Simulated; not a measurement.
Consider the following.

```xyz
4
Lattice="4.2142 0.0000 0.0000 0.0000 5.9598 0.0000 0.0000 0.0000 17.1071" Properties=species:S:1:pos:R:3 pbc="T T T"
P      3.1607     2.7643     7.2664
In     1.0536     1.7055     8.2258
P      5.2678     5.7442     9.8407
In     3.1607     4.6854     8.8813
```

No spin polarisation.

All numbers come from an electronic-structure code, PBE, PAW, cutoff 420 eV, spin-orbit coupling left out, earlier PAW set. Settings: 8×6×1 k-points, 0.05 eV Fermi–Dirac smearing. The cell is a slab with vacuum along z.

Predict the gap character, band gap, layer's space group and valence-band top at Γ.

Gap character: direct at Γ
Band gap: 1.83 eV
Layer's space group (with vacuum): Pmn2_1 (No. 31)
Valence-band top at Γ (three highest levels, from the VBM): 0.00, -0.85, -1.41 eV

Stability against distortions was not tested. The cell was made from InP in the zinc blende structure (space group F-43m, No. 216) by this change: a free-standing slab of 2 layers (4 atoms, 2 a layer) is cut normal to [110], with 15 Å of vacuum and the in-plane cell held at bulk.
